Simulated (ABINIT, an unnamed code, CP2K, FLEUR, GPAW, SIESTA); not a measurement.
## Code comparison for BeO (P6_3mc, 8 atoms in the cell)

Self-consistent single point.

```
BeO
1.0
    2.68308     0.00000     0.00000
   -1.34154     2.32362     0.00000
    0.00000     0.00000     8.78372
Be O
4 4
Direct
  0.00000   0.00000   0.00000
  0.00000   0.00000   0.50000
  0.66667   0.33333   0.75018
  0.33333   0.66667   0.25018
  0.00000   0.00000   0.81216
  0.00000   0.00000   0.31216
  0.66667   0.33333   0.56329
  0.33333   0.66667   0.06329
```

Shared settings, as the unnamed code writes them: kpoints.mp_grid.grid = 7 7 2; scf.occupations.method = gaussian; scf.occupations.width = 0.2 eV. Potentials and cutoffs stand in the table.

| code | model | pressure (GPa) | largest force (eV/Å) | gap on the mesh (eV) | cutoff |
|---|---|---|---|---|---|
| unnamed code | LDA (PW92), default PAW files made with PBE | -7.61 | 0.223 | 7.587 | 420 eV |
| SIESTA | LDA PW92, numerical atomic orbitals TZP, PseudoDojo LDA standard norm-conserving potentials (rewritten from UPF to PSML) | -8.25 | 0.233 | 7.623 | grid 350 Ry |
| ABINIT | LDA (PW92), norm-conserving pseudopotentials (PseudoDojo nc-sr-04 LDA standard) | -7.20 | 0.223 | 7.651 | 88 Ry |
| GPAW | LDA (Perdew-Wang 92), GPAW PAW datasets LDA (gpaw-data 1.0.1) | – | 0.224 | 7.574 | 900 eV |
| FLEUR | LDA (Perdew-Zunger), all-electron FLAPW (FLEUR), scalar-relativistic valence | – | 0.229 | 7.635 | Kmax 4.3 1/bohr |
| CP2K | LDA (Pade form), GPW, DZVP-MOLOPT-SR-GTH basis, GTH-PADE potentials (GTH_POTENTIALS) | -3.96 | 0.220 | 7.572 | grid 600 Ry |

Size of the force on each atom (eV/Å): Sizes of forces hide their directions. O5 and O6 are equivalent by symmetry, as are O7 and O8, so CP2K's unequal forces on them (0.141 and 0.115 on O5 and O6) are a numerical artefact, not physics.

```csv
code,Be1,Be2,Be3,Be4,O5,O6,O7,O8
unnamed code,0.151,0.151,0.047,0.047,0.119,0.119,0.223,0.223
SIESTA,0.158,0.158,0.064,0.064,0.134,0.134,0.233,0.233
ABINIT,0.152,0.152,0.047,0.047,0.118,0.118,0.223,0.223
GPAW,0.143,0.143,0.045,0.045,0.124,0.124,0.224,0.224
FLEUR,0.154,0.154,0.047,0.047,0.122,0.122,0.229,0.229
CP2K,0.126,0.126,0.037,0.037,0.141,0.115,0.220,0.216
```

A dash marks a value that a program does not give, or that is left out as unsure.

Gaps are read on the mesh.

The spread over the programs that give each value: pressure within 4.29 GPa; largest force within 0.013 eV/Å; gap on the mesh within 0.079 eV.

SIESTA and CP2K use small atom-centred bases, whose incompleteness enters pressures, forces and empty levels differently from a plane-wave cutoff. FLEUR treats all electrons, but the usual bases taken here (sphere radii, linearisation, local orbitals, empty states) were not tested for convergence, so the values are no reference for the others. The unnamed code's pressure is given at a fixed set of plane waves, as the other plane-wave codes print theirs; with its correction for the finite basis it is -6.43 GPa (the shift of 1.18 GPa shows how far the cutoff is from converged). The pressure of GPAW is left out: its cutoff lies under the one at which its stress was checked. In the pressure, CP2K (by 3.45) lies more than 1 GPa from the median of the plane-wave programs.

The starting cell was generated: these elements placed on a structure prototype, without a prior relaxation; it need not be a known phase or ordering of this composition. Its lattice was rescaled by a random factor within 2.5 % of one.

Keys are those of the unnamed code.
